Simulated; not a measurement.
Energy of the free GeP3(0001) layer (cell A) over GeP3 (R-3m): levels of theory

We look at the energy of the free GeP3(0001) layer (cell A) over GeP3 (R-3m). Reaction: 2 GeP3 (R-3m) → cell A. Negative: the products are lower in energy. The value is per atom of the right-hand side.

A: a layer of GeP3 (R-3m), 8 atoms, hexagonal cell of 7.03 Å (42.8 Å²), symmetry P-3m1 within 0.02 Å, 1.2 Å thick under 16 Å of vacuum, in-plane vectors held at the crystal's; planes from bottom to top: GeP3 × 2; all atoms within 0.5 Å of the crystal's sites, so no reconstruction; spin state with PBE: run without spin.

Setting: static, neutral cells (PAW) whose structures rest at the PBE+D3(BJ) level. The program runs with its default PAW set. Other levels take these structures. The lattices are those relaxed with PBE+D3(BJ), so at other levels the solids can be strained, which adds to the spread.

```tsv
Method	value (meV/atom)
PBE+D3(BJ)	438
LDA	…
PBEsol	…
RPBE	108
```

**Question.** Some entries are withheld; supply them.

**Answer.** 
- LDA, value (meV/atom): 414
- PBEsol, value (meV/atom): 351

The levels shown span 330 meV/atom, from RPBE (108) to PBE+D3(BJ) (438).
